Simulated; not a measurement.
```
CELL_PARAMETERS angstrom
      4.37775     0.00000     0.00000
      0.00000     6.17891     0.00000
      0.00000     0.00000    12.66838
ATOMIC_POSITIONS crystal
  Ga 0.00000 0.99438 0.00008
  As 0.50000 0.22558 0.00228
  Ga 0.50000 0.49438 0.15260
  As 0.00000 0.72558 0.15040
  In 0.00000 0.00332 0.31555
  As 0.50000 0.26030 0.31445
  In 0.50000 0.50753 0.48891
  As 0.00000 0.75890 0.49059
  In 0.00000 0.00753 0.66377
  As 0.50000 0.25890 0.66209
  In 0.50000 0.50332 0.83712
  As 0.00000 0.76030 0.83822
```

Method: PBE (plane waves to 420 eV, PAW). Scalar-relativistic, without spin–orbit coupling; PBE gaps are too small against experiment. Its k-point mesh 7×5×3, Fermi–Dirac width 0.01 eV.

Question: This cell holds two materials in layers. Name them, and give its PBE gap over the sampled k-points.

Answer: A (110) superlattice of 2 layers of GaAs and 4 of InAs (both in the zinc blende type), in-plane lattice that of InAs; the cell holds Ga2As6In4; the substrate's cell, relaxed on its own mesh, departs from cubic by 0.2 %.
The strain of bulk GaAs held on this lattice, in plane and along the normal comes out as +7.75 and +7.54 %, then -2.54 % and the PBE gap of the superlattice over the mesh and listed points off it comes out as 0.07 eV. This is an upper bound: the highest filled state found lies at the mesh point next to Γ and the lowest empty one at Γ, so between the sampled points the gap may be smaller or closed.
